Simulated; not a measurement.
```xyz
2
Lattice="-0.0197 2.2340 2.2340 2.2340 -0.0197 2.2340 2.2340 2.2340 -0.0197" Properties=species:S:1:pos:R:3 pbc="T T T"
Ga    -0.0031    -0.0031    -0.0031
N      1.1152     1.1152     1.1152
```

These are PBE with spin-orbit coupling, rigid bands (plane waves, PAW) values and carry that method's errors. Condition of this run: uniaxial stress along [111] of 4 GPa (compression positive) (the target of the relaxation). Geometry: cell and atoms relaxed with PBEsol, then loaded as said.

### Question
What conductivity effective mass do dilute electrons have at 300 K?

### Answer
0.174 mₑ.

### Question
What conductivity effective mass do dilute holes have at 300 K, taken from the conductivity averaged over directions (under this stress it differs strongly along and across [111])?

### Answer
0.78 mₑ.

### Question
And the band gap?

### Answer
1.74 eV at this level; semilocal functionals usually fall short of the measured gap.

Rigid bands, one relaxation time for all states, no polarons. Geometry: cell and atoms relaxed with PBEsol.

This is zinc-blende GaN, whose cubic symmetry the stress along [111] lowers to R3m. It is metastable: the form stable at room temperature and pressure is wurtzite (space group No. 186).
